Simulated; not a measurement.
SiC (wurtzite, 2H), prismatic {10-10} plane, cut in the gap of 0.89 Å between CSi and CSi layers, slip along 1/3<11-20>. One fault in a tilted periodic cell of 12 layers (16.066 Å high, held); atoms relax along the normal alone, which with the held height raises the peaks somewhat. Slip vector 3.092 Å long. k-points: Γ-centred 8×5×2 mesh; occupations: Fermi-Dirac, 0.050 eV; spin polarisation not allowed. Scalar-relativistic, no spin-orbit coupling.

### Question
What is the computed shape of the fault-energy line (peak, inner minima, steepest slope) (unnamed code with PBE)?

### Answer

- highest fault energy on the line: 4750 mJ/m² at 0.50 of the slip
- inner minima (faults that can rest on this line): none on the points computed
- steepest rise (ideal shear stress of rigid slip, from neighbouring points): 65 GPa
- pressure of the held cell at the peak: 10.05 GPa
(fraction of slip, γ (mJ/m²)): (0.000, 0); (0.083, 923); (0.167, 2610); (0.250, 3890); (0.333, 4475); (0.417, 4693); (0.500, 4753); (0.583, 4693); (0.667, 4475); (0.750, 3890); (0.833, 2610); (0.917, 923)
